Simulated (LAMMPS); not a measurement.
Impacts of Si atoms on a fresh (110) slab of SiC (zinc blende) at 300 K, 0° from the normal (azimuth 0°), up to 40 at each energy; slab depth and time followed grow with the energy.

All values are model results, not measurements: classical MD, pair style gw/zbl, file SiC.gw.zbl (LAMMPS).

```csv
energy (eV),mean depth of stopped ions,reflected,sputter yield,vacant sites below 4 Å
20,-0.7 ± 0.1 Å,1 of 40,0 atoms/ion,0
50,0.4 ± 0.2 Å,0 of 40,0 atoms/ion,0
100,1.8 ± 0.3 Å,1 of 40,0.07 ± 0.06 atoms/ion,0.25 ± 0.08
300,11 ± 1 Å,0 of 40,0.10 ± 0.05 atoms/ion,3.2 ± 0.3
```

Caution: no electronic stopping, which lengthens ranges.

Caution: depths under zero lie above the old surface, the extra atoms can include the ion, and sites are counted after a short relaxation.

The ± values are statistical; the model's systematic error is not in them.
